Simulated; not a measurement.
Electronic density of states of amorphous In9Ga9Zn9O37Na2, density 5.73 g/cm³, on a 2×2×2 Γ-centred mesh with a Gaussian width of 0.1 eV; energies count from the Fermi level, whose place inside the gap is arbitrary. Cell and mesh are small, so fine structure isn't converged. Computed with PBE, scalar-relativistic without spin-orbit coupling (plane waves to 420 eV, PAW). Sampling: a 2×2×2 Γ-centred mesh; Fermi-Dirac width 0.02 eV; no spin polarisation.

The cell was made by melting and quenching with the CHGNet potential and then relaxed with DFT. O atoms were pushed apart under 1.9 Å during the dynamics, to hinder bonds among them. The hot cell started wider than the set density and was brought back towards it in steps. It is the lowest in DFT energy of 2 quenches. It is a model cell: composition and starting density were chosen by hand, and all elements were melted together. No dispersion term was used. Its density started from a set value of 5.73 and ended at 5.73 g/cm³. The simulated quench (nominally 320 K/ps over its main leg) is rapid and tends to freeze in more defects than a deposited or slowly cooled glass has. A cell of this size samples the disorder only roughly. The volume was held where the preparation left it and the shape relaxed, at a PBE pressure of 3.0 GPa. Stress components on the final sampling reach 3.2 GPa.

```csv
E - EF (eV),states/(eV atom)
-12.00,0.00
-11.90,0.00
-11.80,0.00
-11.70,0.00
-11.60,0.00
-11.50,0.00
-11.40,0.00
-11.30,0.00
-11.20,0.00
-11.10,0.00
-11.00,0.00
-10.90,0.00
-10.80,0.00
-10.70,0.00
-10.60,0.00
-10.50,0.00
-10.40,0.00
-10.30,0.00
-10.20,0.00
-10.10,0.00
-10.00,0.00
-9.90,0.00
-9.80,0.00
-9.70,0.00
-9.60,0.00
-9.50,0.00
-9.40,0.00
-9.30,0.00
-9.20,0.00
-9.10,0.00
-9.00,0.00
-8.90,0.00
-8.80,0.00
-8.70,0.00
-8.60,0.00
-8.50,0.00
-8.40,0.00
-8.30,0.00
-8.20,0.00
-8.10,0.00
-8.00,0.00
-7.90,0.00
-7.80,0.00
-7.70,0.00
-7.60,0.00
-7.50,0.00
-7.40,0.00
-7.30,0.00
-7.20,0.01
-7.10,0.09
-7.00,0.19
-6.90,0.23
-6.80,0.30
-6.70,0.36
-6.60,0.39
-6.50,0.37
-6.40,0.37
-6.30,0.44
-6.20,0.52
-6.10,0.54
-6.00,0.59
-5.90,0.61
-5.80,0.64
-5.70,0.76
-5.60,0.89
-5.50,1.06
-5.40,1.25
-5.30,1.19
-5.20,1.16
-5.10,1.24
-5.00,1.19
-4.90,1.07
-4.80,0.98
-4.70,0.93
-4.60,0.83
-4.50,0.74
-4.40,0.70
-4.30,0.65
-4.20,0.62
-4.10,0.60
-4.00,0.58
-3.90,0.63
-3.80,0.63
-3.70,0.68
-3.60,0.62
-3.50,0.58
-3.40,0.59
-3.30,0.61
-3.20,0.64
-3.10,0.63
-3.00,0.64
-2.90,0.67
-2.80,0.70
-2.70,0.67
-2.60,0.67
-2.50,0.67
-2.40,0.74
-2.30,0.78
-2.20,0.76
-2.10,0.81
-2.00,0.88
-1.90,0.83
-1.80,0.80
-1.70,0.86
-1.60,0.89
-1.50,0.89
-1.40,0.88
-1.30,0.89
-1.20,0.97
-1.10,0.92
-1.00,0.75
-0.90,0.64
-0.80,0.56
-0.70,0.43
-0.60,0.43
-0.50,0.50
-0.40,0.27
-0.30,0.04
-0.20,0.00
-0.10,0.00
0.00,0.00
0.10,0.00
0.20,0.00
0.30,0.01
0.40,0.02
0.50,0.01
0.60,0.00
0.70,0.00
0.80,0.00
0.90,0.00
1.00,0.00
1.10,0.00
1.20,0.00
1.30,0.00
1.40,0.01
1.50,0.05
1.60,0.05
1.70,0.06
1.80,0.04
1.90,0.02
2.00,0.03
2.10,0.05
2.20,0.06
2.30,0.07
2.40,0.09
2.50,0.08
2.60,0.08
2.70,0.08
2.80,0.06
2.90,0.04
3.00,0.03
3.10,0.08
3.20,0.10
3.30,0.12
3.40,0.16
3.50,0.17
3.60,0.15
3.70,0.16
3.80,0.21
3.90,0.22
4.00,0.18
4.10,0.14
4.20,0.17
4.30,0.23
4.40,0.20
4.50,0.15
4.60,0.19
4.70,0.22
4.80,0.19
4.90,0.24
5.00,0.31
5.10,0.29
5.20,0.24
5.30,0.25
5.40,0.29
5.50,0.29
5.60,0.30
5.70,0.35
5.80,0.32
5.90,0.30
6.00,0.32
6.10,0.31
6.20,0.34
6.30,0.35
6.40,0.35
6.50,0.35
6.60,0.35
6.70,0.32
6.80,0.30
6.90,0.30
7.00,0.29
7.10,0.29
7.20,0.31
7.30,0.34
7.40,0.36
7.50,0.29
7.60,0.29
7.70,0.35
```

The gap on this mesh is 0.82 eV; the broadening fills part of it in the curve. The small peak near 0.40 eV is no defect level but the bottom of the conduction band, caught at Γ alone. This band rises steeply away from Γ, so the empty stretch between the peak and about 1.30 eV comes from the coarse mesh.
